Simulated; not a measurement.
TiN: uniaxial stress, 8 GPa compression along x

Start from TiN in the rock salt structure (space group Fm-3m, No. 225; a = 4.248 Å; relaxed with 0.1 eV smearing). Axes: x, y, z lie along the cube axes.

Now apply this change: uniaxial stress, 8 GPa compression along x; all other stress components relax to zero.

Method: DFT with PBE, PAW potentials and a 420 eV plane-wave cutoff, no spin-orbit coupling. Settings: 23×23×23 k-points, 0.1 eV Fermi–Dirac smearing.

The volume per atom shrinks by 0.084 Å³ (9.58 Å³ → 9.49 Å³) and the space group becomes I4/mmm (No. 139) (base: Fm-3m (No. 225)). The shortest interatomic distance drops by 2.95 pm, from 212.4 pm to 209.4 pm and the energy grows by 3.2 meV/atom. The band gap stays zero and the strain response (xx, yy, zz) is (−1.39, +0.26, +0.26) %. The secant Young's modulus along x comes out as 580 GPa and the mean lateral Poisson ratio amounts to 0.18.

Final structure:

```
CELL_PARAMETERS angstrom
      0.00000     2.12924     2.12924
      2.09433     0.00000     2.12924
      2.09433     2.12924     0.00000
ATOMIC_POSITIONS crystal
  N  0.00000 0.00000 0.00000
  Ti 0.50000 0.50000 0.50000
```

Stability under load was not tested beyond the relaxation. The final runs are not spin-polarised. An odd electron count without spin: TiN.
